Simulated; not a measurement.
Base system: Ni3Sn in the Cu3Au type structure (space group Pm-3m, No. 221; a = 3.678 Å; not spin-polarised; relaxed with 0.1 eV smearing). Axes: x, y, z lie along the cube axes.

Computed with DFT with PBEsol, PAW potentials and a 420 eV plane-wave cutoff, no spin-orbit coupling.

Base values:

```
Quantity                         Value
-----------------------------  -------
Shortest interatomic distance  2.601 Å
```

Perturbation: tensile biaxial strain of 1.15 % in the plane normal to [001], as in epitaxy on a mismatched substrate; the out-of-plane cell vector and the atoms relax.

Problem. Estimate the effect on the ratio −ε⊥/ε∥, shortest interatomic distance and in-plane stress.

Solution. The ratio −ε⊥/ε∥ comes out as 1.05; the shortest interatomic distance stays essentially unchanged (2.601 Å against 2.600 Å); the mean in-plane stress (compression positive) is -2.9 GPa.

No phonon test of stability was made. Seeded moments were not kept for the base. All final runs are without spin polarisation.
